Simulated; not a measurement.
## By hand: formation energy of the neutral Ti_i in Si (diamond, Fd-3m)

We look at the formation energy of the neutral Ti_i in Si (diamond, Fd-3m). Reaction: Ti (hcp) + 64 Si (diamond) → cell A.

A: a supercell of 64 sites of Si (diamond, Fd-3m) with Ti off the lattice sites (10 Si at 2.47–2.77 Å); spin state with PBE: net moment 2.4 μB a cell. This is not a whole number, so levels are partly filled in this cell, unlike in an isolated neutral defect in a gapped crystal.

The program with PAW potentials; structures come from PBE relaxations, nuclei static, no net charge. The program runs with its default PAW set. Other levels take these structures. The lattices are those relaxed with PBE, so at other levels the solids can be strained, which adds to the spread. Larger cells are relaxed from a start prepared with the learned potential CHGNet till forces fall under 0.03 eV/Å, which some starts already meet. A dispersion term (D3(BJ), or D4 for r2SCAN) was computed beside these levels and is taken off wherever the name lacks it. Spin states are those reached from the starting moments, not proven ground states. Mesh and cell size may move defect energies by 0.1 eV or more.

Total energies of the cells in eV, at zero smearing width. They compare only within one column; the weights balance every element.

```json
[
 {"cell": "A: Si:Ti_i", "atoms": "65", "weight": "+1", "PBE": "-43190.12927", "PBE+D3(BJ)": "-43210.58323"},
 {"cell": "Ti (hcp)", "atoms": "2", "weight": "−1/2", "PBE": "-4999.33129", "PBE+D3(BJ)": "-5000.53140"},
 {"cell": "Si (diamond)", "atoms": "64", "weight": "−1", "PBE": "-40691.69042", "PBE+D3(BJ)": "-40711.38228"}
]
```

PBE: (-43190.12927) − 1/2 × (-4999.33129) − (-40691.69042) = 1.227 eV.

PBE+D3(BJ): (-43210.58323) − 1/2 × (-5000.53140) − (-40711.38228) = 1.065 eV.

What follows from the PBE value: With the reservoirs of the reaction as written, and without entropy terms or charged states, the share of sites that hold the defect in equilibrium is exp(−1.23 eV/k_BT) = 6.3×10^-7 at 1000 K. Real Ti metal reacts with silicon to silicides, which hold Ti more tightly, so the true solubility is lower than this reservoir suggests.
